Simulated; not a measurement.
A 64-atom cell of Zr on the Si site in 3C silicon carbide, charge 0, off equilibrium (a step of a relaxation). Level of theory: PBE, PAW (plane waves to 420 eV). 2×2×2 shifted k-points, no spin polarisation. The relaxation began from host sites, with small random moves. Other starts of this defect can end lower.

```
64
Lattice="8.760 0.000 0.000 0.000 0.000 -8.760 0.000 8.760 0.000" Properties=species:S:1:pos:R:3 pbc="T T T"
Zr    -0.014     0.005    -0.024
Si     0.007     2.233    -2.206
Si     2.223     2.225     0.014
Si     2.242     0.031    -2.213
C      1.105     3.286    -1.101
C      1.123     1.098    -3.287
C      3.293     1.119    -1.104
C      3.289     3.289    -3.300
Si    -0.005     4.394     0.007
Si     0.051     6.517    -2.222
Si     2.222     6.557    -0.010
Si     2.205     4.375    -2.200
C      1.222     7.543    -1.170
C      1.126     5.454    -3.308
C      3.322     5.458    -1.113
C      3.316     7.647    -3.297
Si    -0.013    -0.006    -4.385
Si    -0.008     2.244    -6.538
Si     2.193     2.186    -4.371
Si     2.233     0.010    -6.550
C      1.112     3.300    -5.468
C      1.218     1.212    -7.585
C      3.308     1.111    -5.462
C      3.302     3.306    -7.663
Si     0.004     4.375    -4.379
Si    -0.002     6.543    -6.546
Si     2.204     6.578    -4.392
Si     2.194     4.385    -6.574
C      1.121     7.660    -5.459
C      1.108     5.463    -7.657
C      3.289     5.474    -5.470
C      3.278     7.657    -7.686
Si     4.388    -0.005     0.008
Si     4.369     2.199    -2.190
Si     6.546     2.226     0.029
Si     6.549    -0.008    -2.218
C      5.463     3.303    -1.109
C      5.448     1.118    -3.304
C      7.593     1.171    -1.186
C      7.658     3.308    -3.300
Si     4.386     4.377    -0.002
Si     4.392     6.566    -2.193
Si     6.522     6.545    -0.009
Si     6.575     4.380    -2.191
C      5.503     7.654    -1.107
C      5.491     5.475    -3.286
C      7.688     5.456    -1.088
C      7.660     7.678    -3.304
Si     4.385     0.003    -4.374
Si     4.388     2.199    -6.560
Si     6.568     2.198    -4.371
Si     6.548     0.016    -6.529
C      5.473     3.289    -5.473
C      5.494     1.106    -7.648
C      7.680     1.100    -5.469
C      7.679     3.279    -7.661
Si     4.387     4.383    -4.381
Si     4.384     6.560    -6.549
Si     6.570     6.572    -4.364
Si     6.563     4.392    -6.553
C      5.458     7.651    -5.450
C      5.457     5.467    -7.650
C      7.651     5.449    -5.444
C      7.585     7.584    -7.546
```

Question: Which atoms (counted from 1) feel the largest forces, and how much energy is released by the end of this relaxation?

Answer: 
| atom | Fx | Fy | Fz | size (eV/Å) |
|---|---|---|---|---|
| C39 | -1.57 | 1.56 | -1.11 | 2.48 |
| Zr1 | 1.12 | -0.45 | 0.89 | 1.50 |
| C64 | -1.14 | -0.86 | 0.26 | 1.45 |
| C13 | 0.22 | 0.15 | -1.41 | 1.43 |
| Si43 | 0.99 | -0.03 | 0.71 | 1.22 |
Relaxation lowers the energy by 0.48 eV.
